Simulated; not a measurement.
Cell and atoms of amorphous carbon (C$_{64}$): The frame is taken from the quench, at a set temperature of 300 K (mean kinetic temperature of the stretch 538 K), run with the CHGNet potential and a short-range wall. The volume is set by the preparation, not predicted. It is a model cell: composition and starting density were chosen by hand, and all elements were melted together. Levels lie close to the Fermi energy in this frame, and no moments were tried. The stretch lasted under a few ps.

```
C
1.0
    8.08945     0.00000     0.00000
    0.00000     8.08945     0.00000
    0.00000     0.00000     8.08945
C
64
Direct
  0.77757   0.33426   0.18565
  0.89296   0.82343   0.49974
  0.43580   0.27321   0.67307
  0.68069   0.61152   0.81919
  0.55510   0.71331   0.54740
  0.64223   0.48361   0.51318
  0.29760   0.24951   0.09388
  0.75712   0.85221   0.25895
  0.93789   0.57234   0.06513
  0.99876   0.95827   0.43294
  0.77953   0.49344   0.10724
  0.64993   0.87642   0.11581
  0.80188   0.71638   0.37079
  0.92288   0.78228   0.67136
  0.99958   0.29517   0.74802
  0.70407   0.25248   0.76118
  0.65918   0.49337   0.97145
  0.14656   0.34003   0.65915
  0.49671   0.62669   0.23736
  0.62274   0.63017   0.39118
  0.93551   0.07129   0.31580
  0.30545   0.46917   0.42791
  0.94058   0.59857   0.34831
  0.24592   0.70971   0.00777
  0.08043   0.83233   0.73874
  0.64672   0.03961   0.02356
  0.14826   0.41279   0.50349
  0.04172   0.59848   0.20584
  0.04713   0.22169   0.91324
  0.46833   0.85502   0.54447
  0.11595   0.74206   0.88766
  0.50688   0.78574   0.11951
  0.50606   0.26184   0.33462
  0.96079   0.66006   0.92151
  0.20589   0.15677   0.21343
  0.51831   0.96808   0.42060
  0.44198   0.33119   0.17107
  0.55523   0.16278   0.74730
  0.32414   0.58815   0.29757
  0.20676   0.91744   0.63815
  0.53540   0.03961   0.88662
  0.82261   0.40237   0.53026
  0.94931   0.16991   0.04083
  0.16435   0.96638   0.47383
  0.83896   0.68660   0.79014
  0.43608   0.10163   0.37695
  0.75784   0.20312   0.03834
  0.39200   0.79573   0.99852
  0.83747   0.31201   0.67219
  0.29516   0.29255   0.77121
  0.59938   0.60136   0.66884
  0.36631   0.90229   0.68713
  0.22519   0.24609   0.93084
  0.03274   0.13912   0.19160
  0.70384   0.31912   0.91582
  0.71246   0.27427   0.32722
  0.46851   0.36467   0.50235
  0.97649   0.47079   0.45598
  0.77591   0.11806   0.35882
  0.42370   0.90847   0.86204
  0.68923   0.96885   0.37101
  0.50910   0.48395   0.10373
  0.20587   0.64349   0.17834
  0.26869   0.07828   0.36295
```

The numbers are results of PBE-D3(BJ), scalar-relativistic without spin-orbit coupling (plane waves to 420 eV, PAW), not measurements. Sampling: one k-point at (1/4, 1/4, 1/4); Fermi-Dirac width 0.05 eV; no spin polarisation. One k-point is coarse where levels lie close to the Fermi energy, as here: forces can move by some tenths of an eV/Å on a denser mesh.

### Question
What static pressure (without the ions' kinetic part) does the frame have on this sampling and cutoff?

### Answer
2.61 GPa

### Question
Which atoms bear the largest forces, and how large is the r.m.s. force component?

### Answer
C50 (4.32 eV/Å along [-0.65, 0.29, -0.71]), C45 (3.79 eV/Å along [-0.19, -0.48, 0.86]), C51 (3.74 eV/Å along [-0.24, -0.15, -0.96]), C56 (3.53 eV/Å along [-0.62, -0.66, 0.42]), C48 (3.48 eV/Å along [0.00, 0.54, -0.84]), C32 (3.45 eV/Å along [0.36, -0.70, 0.62]), C36 (3.43 eV/Å along [0.63, -0.55, 0.55]), C29 (3.40 eV/Å along [0.21, 0.56, -0.80]). The r.m.s. component is 1.34 eV/Å.
